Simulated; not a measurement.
**By hand: formation energy of the neutral As_B + B_As in BAs (zinc blende, F-43m)**

We look at the formation energy of the neutral As_B + B_As in BAs (zinc blende, F-43m). Reaction: 32 BAs (zinc blende) → cell A.

A: a supercell of 64 sites of BAs (zinc blende, F-43m) with As on a B site (1 B at 2.07 Å and 3 As at 2.40 Å); B on an As site (3 B at 1.80 Å and 1 As at 2.07 Å); the closest two of these centres are 2.1 Å apart; spin state with PBE: run without spin.

Method: PAW, neutral cells at 0 K with nuclei at rest, on structures from PBE. The program runs with its default PAW set. Other levels take these structures. The lattices are those relaxed with PBE, so at other levels the solids can be strained, which adds to the spread. Larger cells are relaxed from a start prepared with the learned potential CHGNet, on a coarser mesh till forces fall under 0.03 eV/Å, which some starts already meet. A D3(BJ) dispersion term was computed beside PBE and is taken off here; PBEsol was run without one. Mesh and cell size may move defect energies by 0.1 eV or more. Cell A has symmetry R3m within 0.02 Å and got no random move, so less symmetric positions, which may lie lower, weren't tried.

Total energies of the cells in eV, at zero smearing width. They compare only within one column; the weights balance every element.

```csv
cell,atoms,weight,PBE,PBEsol
A: BAs:As_B + B_As,64,+1,-160385.41638,-158902.37736
BAs (zinc blende),64,−1,-160387.36835,-158904.31446
```

PBE: (-160385.41638) − (-160387.36835) = 1.952 eV.

PBEsol: (-158902.37736) − (-158904.31446) = 1.937 eV.
